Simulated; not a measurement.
Base system: BaO in the rock salt structure (space group Fm-3m, No. 225; a = 5.574 Å).

One thing is altered: a hydrostatic pressure of 3 GPa.

Levels (PAW): PBE (420 eV, no SOC); r2SCAN (500 eV, scalar-relativistic without spin-orbit coupling); HSE06 (420 eV, no spin-orbit coupling); PBE+SOC (420 eV, with spin-orbit coupling).

At the geometry relaxed with PBE, these levels gave the following band gaps, in shuffled order: (a) 2.30 eV, (b) 1.97 eV, (c) 3.24 eV, (d) 1.93 eV.

Q: Match each gap to its level.

A: (a) r2SCAN; (b) PBE; (c) HSE06; (d) PBE+SOC.

Single points use the geometry relaxed with PBE. HSE06 was sampled on its mesh, a few special points and the semilocal edge points, so its gap is an upper bound. Differences between runs with and without spin-orbit coupling are approximate. Load acts through the strain it causes; cell and atoms are relaxed under it. Whether these cells are dynamically stable was not tested.
